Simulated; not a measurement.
Tetragonal perovskite PbTiO3, treated with PBE (PAW).

Run with plane-wave cutoff 520 eV, 6×6×6 k mesh, no spin polarisation, scalar-relativistic PAW data made under PBE.

Computed at the level's own relaxed cell.

Hill averages of the elastic tensor: K = 63.0 GPa, G = 38.1 GPa. Volume 14.097 Å³/atom, mean atomic mass 60.613 u.

**Question.** Work out the density, the sound velocities of a polycrystal and the elastic Debye temperature at this level.

**Answer.** ρ = 1.66054 × 60.613/14.097 = 7.140 g/cm³. v_l = √[(K + 4G/3)/ρ] = 3.992 km/s and v_t = √(G/ρ) = 2.310 km/s. The mean follows from 3/v_m³ = 1/v_l³ + 2/v_t³: v_m = 2.564 km/s. Θ_D = (ħ/k_B) v_m (6π²/V)^(1/3) = 76.38 K Å s/km × 2.564 × 1.6135 Å⁻¹ = 316 K, counting all atoms of the cell.
